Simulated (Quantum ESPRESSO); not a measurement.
## Quantum ESPRESSO run on LaScO₃ (Pnma, 20 atoms in the cell): self-consistent single point

Method of the run: PBEsol, GBRV 1.5 ultrasoft (PBESOL) pseudopotentials (plane waves; Quantum ESPRESSO 7.5).

The input file:

```fortran
&control
    calculation = 'scf',
    outdir = './tmp',
    pseudo_dir = './',
    tprnfor = .true.,
    tstress = .true.,
/
&system
    ibrav = 8,
    A = 5.787226000,
    B = 8.089643000,
    C = 5.676892000,
    nat = 20,
    ntyp = 3,
    ecutwfc = 50,
    ecutrho = 400,
    occupations = 'smearing',
    smearing = 'cold',
    degauss = 0.019992,
/
&electrons
    conv_thr = 1e-10,
    mixing_beta = 0.7,
/
ATOMIC_SPECIES
La   138.9055  la_pbesol_v1.uspp.F.UPF
O     15.9990  o_pbesol_v1.2.uspp.F.UPF
Sc    44.9559  sc_pbesol_v1.uspp.F.UPF
ATOMIC_POSITIONS crystal
La    0.957200000    0.250000000    0.010000000
La    0.042800000    0.750000000    0.990000000
La    0.542800000    0.750000000    0.510000000
La    0.457200000    0.250000000    0.490000000
O     0.295800000    0.947900000    0.707300000
O     0.704200000    0.447900000    0.292700000
O     0.204200000    0.052100000    0.207300000
O     0.795800000    0.552100000    0.792700000
O     0.704200000    0.052100000    0.292700000
O     0.295800000    0.552100000    0.707300000
O     0.795800000    0.947900000    0.792700000
O     0.204200000    0.447900000    0.207300000
Sc    0.500000000    0.000000000    0.000000000
Sc    0.500000000    0.500000000    0.000000000
Sc    0.000000000    0.000000000    0.500000000
Sc    0.000000000    0.500000000    0.500000000
O     0.527700000    0.250000000    0.903200000
O     0.472300000    0.750000000    0.096800000
O     0.972300000    0.750000000    0.403200000
O     0.027700000    0.250000000    0.596800000
K_POINTS automatic
5 4 5  1 1 1
```

Output (repeated stretches shortened):

```
     G-vector sticks info
     --------------------
     sticks:   dense  smooth     PW     G-vecs:    dense   smooth      PW
     Sum        5313    2665    751               242289    85625   12795

     bravais-lattice index     =            8
     lattice parameter (alat)  =      10.9363  a.u.
     unit-cell volume          =    1793.5233 (a.u.)^3
     number of atoms/cell      =           20
     number of atomic types    =            3
     number of electrons       =       160.00
     number of Kohn-Sham states=           96
     kinetic-energy cutoff     =      50.0000  Ry
     charge density cutoff     =     400.0000  Ry
     scf convergence threshold =      1.0E-10
     mixing beta               =       0.7000
     number of iterations used =            8  plain     mixing
     Exchange-correlation= SLA  PW   PSX  PSC
                           (   1   4  10   8   0   0   0)

     crystal axes: (cart. coord. in units of alat)
               a(1) = (   1.000000   0.000000   0.000000 )
               a(2) = (   0.000000   1.397845   0.000000 )
               a(3) = (   0.000000   0.000000   0.980935 )

     reciprocal axes: (cart. coord. in units 2 pi/alat)
               b(1) = (  1.000000  0.000000  0.000000 )
               b(2) = (  0.000000  0.715387  0.000000 )
               b(3) = (  0.000000  0.000000  1.019436 )

     ./la_pbesol_v1.uspp.F.UPF
     Pseudo is Ultrasoft + core correction, Zval = 11.0
     Using radial grid of  995 points,  8 beta functions with:
     Q(r) pseudized with  8 coefficients,  rinner =    1.700   1.700   1.700
                                                       1.700   1.700   1.700
                                                       1.700

     ./o_pbesol_v1.2.uspp.F.UPF
     Pseudo is Ultrasoft + core correction, Zval =  6.0
     Using radial grid of  737 points,  5 beta functions with:
   [... lines left out ...]
        14        Sc     tau(  14) = (   0.5000000   0.6989223   0.0000000  )
        15        Sc     tau(  15) = (   0.0000000   0.0000000   0.4904675  )
        16        Sc     tau(  16) = (   0.0000000   0.6989223   0.4904675  )
        17        O      tau(  17) = (   0.5277000   0.3494612   0.8859804  )
        18        O      tau(  18) = (   0.4723000   1.0483835   0.0949545  )
        19        O      tau(  19) = (   0.9723000   1.0483835   0.3955130  )
        20        O      tau(  20) = (   0.0277000   0.3494612   0.5854220  )

     number of k points=    18  Marzari-Vanderbilt smearing, width (Ry)=  0.0200
                       cart. coord. in units 2pi/alat
        k(    1) = (   0.1000000   0.0894234   0.1019436), wk =   0.1600000
        k(    2) = (   0.1000000   0.0894234   0.3058307), wk =   0.1600000
        k(    3) = (   0.1000000   0.0894234  -0.5097178), wk =   0.0800000
   [... 15 lines left out ...]

     Dense  grid:   242289 G-vectors     FFT dimensions: (  72, 100,  72)

     Smooth grid:    85625 G-vectors     FFT dimensions: (  50,  72,  50)

     Initial potential from superposition of free atoms

     starting charge     159.8734, renormalised to     160.0000

     negative rho (up, down):  3.025E-01 0.000E+00
     Self-consistent Calculation

     iteration #  1     ecut=    50.00 Ry     beta= 0.70
     Davidson diagonalization with overlap
     ethr =  1.00E-02,  avg # of iterations =  2.0

     negative rho (up, down):  2.993E-01 0.000E+00

     total energy              =   -1172.81345635 Ry
     estimated scf accuracy    <       6.00136400 Ry

     iteration #  2     ecut=    50.00 Ry     beta= 0.70
     Davidson diagonalization with overlap
     ethr =  3.75E-03,  avg # of iterations =  5.2

     negative rho (up, down):  1.013E-01 0.000E+00

     total energy              =   -1169.94104684 Ry
     estimated scf accuracy    <      29.32873649 Ry

     iteration #  3     ecut=    50.00 Ry     beta= 0.70
     Davidson diagonalization with overlap
     ethr =  3.75E-03,  avg # of iterations =  5.9

     negative rho (up, down):  1.388E-01 0.000E+00

     total energy              =   -1176.03980699 Ry
     estimated scf accuracy    <       0.39833838 Ry

   [... 11 blocks of this kind left out ...]

     iteration # 15     ecut=    50.00 Ry     beta= 0.70
     Davidson diagonalization with overlap
     ethr =  1.75E-13,  avg # of iterations =  5.0

     negative rho (up, down):  2.298E-01 0.000E+00

     total energy              =   -1176.00697266 Ry
     estimated scf accuracy    <          6.4E-10 Ry

     iteration # 16     ecut=    50.00 Ry     beta= 0.70
     Davidson diagonalization with overlap
     ethr =  1.75E-13,  avg # of iterations =  4.0

     negative rho (up, down):  2.298E-01 0.000E+00
     End of self-consistent calculation

          k = 0.1000 0.0894 0.1019 ( 10700 PWs)   bands (ev):

   -36.5336 -36.5310 -36.5288 -36.5263 -19.9572 -19.9284 -19.8758 -19.8462
   -15.5107 -15.4813 -15.4787 -15.4756 -15.4671 -15.4449 -15.3722 -15.3518
   -15.3433 -15.3385 -15.3371 -15.3218  -6.8385  -6.5495  -6.4332  -6.3052
    -6.2249  -6.1855  -5.9167  -5.8877  -5.6873  -5.5834  -5.3516  -5.3158
    -3.6151  -3.6085  -3.5553  -3.4955  -3.4035  -3.1460  -3.0796  -2.9506
    -2.8528  -2.6091  -2.5584  -2.3024   6.5915   6.8393   6.8550   6.8826
     7.3242   7.4688   7.5542   7.5948   7.6043   7.7070   7.7948   7.8361
     7.8924   7.9948   8.1192   8.1544   8.2811   8.2993   8.3962   8.4257
     8.6344   8.7555   8.8213   8.9349   8.9958   9.0430   9.1354   9.2114
     9.3128   9.4022   9.5365   9.6320   9.6453   9.8063   9.8630   9.9075
    14.0288  14.2655  14.3551  14.6964  14.7275  14.7757  14.8293  14.9481
    15.0031  15.0427  15.0688  15.0729  15.1220  15.1330  15.1749  15.1913

          k = 0.1000 0.0894 0.3058 ( 10711 PWs)   bands (ev):

   -36.5327 -36.5301 -36.5297 -36.5272 -19.9435 -19.9135 -19.8907 -19.8602
   -15.5021 -15.4835 -15.4705 -15.4551 -15.4374 -15.4258 -15.3916 -15.3819
   -15.3611 -15.3501 -15.3377 -15.3292  -6.7401  -6.6523  -6.5644  -6.3358
    -6.0941  -6.0430  -6.0064  -5.9344  -5.6774  -5.6077  -5.5153  -5.4066
    -3.5747  -3.5487  -3.5264  -3.5088  -3.2327  -3.0429  -2.9210  -2.8861
    -2.8686  -2.6190  -2.5540  -2.3474   6.7887   6.8170   6.8354   6.9717
     7.1022   7.2018   7.4735   7.5504   7.6239   7.6894   7.7893   7.9127
     7.9664   7.9884   8.0314   8.0808   8.1336   8.2166   8.3352   8.3749
     8.5457   8.6422   8.8064   8.8866   9.0340   9.0742   9.1440   9.1927
     9.2836   9.3979   9.4065   9.4848   9.6217   9.7391   9.8229   9.9163
    14.1675  14.4733  14.4945  14.6331  14.7437  14.8114  14.8523  14.9182
    14.9475  14.9764  15.0379  15.0823  15.1042  15.1295  15.1723  15.1982

   [... 16 blocks of this kind left out ...]

     the Fermi energy is    12.5968 ev

!    total energy              =   -1176.00697266 Ry
   [... lines left out ...]
     atom    9 type  2   force =     0.00175007    0.00265864    0.00524058
     atom   10 type  2   force =    -0.00175007    0.00265864   -0.00524058
     atom   11 type  2   force =    -0.00175007   -0.00265864    0.00524058
     atom   12 type  2   force =     0.00175007   -0.00265864   -0.00524058
     atom   13 type  3   force =     0.00000000   -0.00000000   -0.00000000
     atom   14 type  3   force =     0.00000000    0.00000000    0.00000000
     atom   15 type  3   force =     0.00000000    0.00000000    0.00000000
     atom   16 type  3   force =     0.00000000    0.00000000    0.00000000
     atom   17 type  2   force =     0.00591963   -0.00000000   -0.00458154
     atom   18 type  2   force =    -0.00591963    0.00000000    0.00458154
     atom   19 type  2   force =    -0.00591963    0.00000000   -0.00458154
     atom   20 type  2   force =     0.00591963    0.00000000    0.00458154

     Total force =     0.024186     Total SCF correction =     0.000002

     negative rho (up, down):  2.298E-01 0.000E+00
          total   stress  (Ry/bohr**3)                   (kbar)     P=      -29.87
  -0.00022423   0.00000000   0.00000000          -32.98        0.00        0.00
   0.00000000  -0.00019618   0.00000000            0.00      -28.86        0.00
   0.00000000   0.00000000  -0.00018882            0.00        0.00      -27.78

   JOB DONE.
```

The run converged in 16 iterations.

The starting cell comes from a database of published, mostly measured structures (it also holds non-ambient and calculated ones), without a prior relaxation at this level. Its lattice was rescaled by a random factor within 2.5 % of one.

Cost on one core of a shared machine: roughly 10 min.
